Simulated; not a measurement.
A computed series for GaN: response to strain

Base system: GaN in the wurtzite structure (space group P6_3mc, No. 186).

```
CELL_PARAMETERS angstrom
      3.15179     0.00000     0.00000
     -1.57589     2.72953     0.00000
      0.00000     0.00000     5.13834
ATOMIC_POSITIONS crystal
  Ga 0.33333 0.66667 0.00030
  Ga 0.66667 0.33333 0.50030
  N  0.33333 0.66667 0.37670
  N  0.66667 0.33333 0.87670
```

Cartesian axes are those of the cell as printed.

Strains are applied to the cell and any free atomic positions relax.

All numbers come from LDA, PAW, 420 eV (no spin-orbit coupling).

Candidates:
(a) uniaxial strain ε_xx = +1.20 %
(b) uniaxial strain ε_xx = +1.80 %
(c) uniaxial strain ε_xx = +3.00 %

Notes on the quantities. energy relative to the base: free energy F.

**Question.** Order them by energy relative to the base, lowest first.

**Answer.** (a) uniaxial strain ε_xx = +1.20 % (+1.8 meV/atom), (b) uniaxial strain ε_xx = +1.80 % (+4.0 meV/atom), (c) uniaxial strain ε_xx = +3.00 % (+11 meV/atom)

Whether these cells are dynamically stable was not tested.
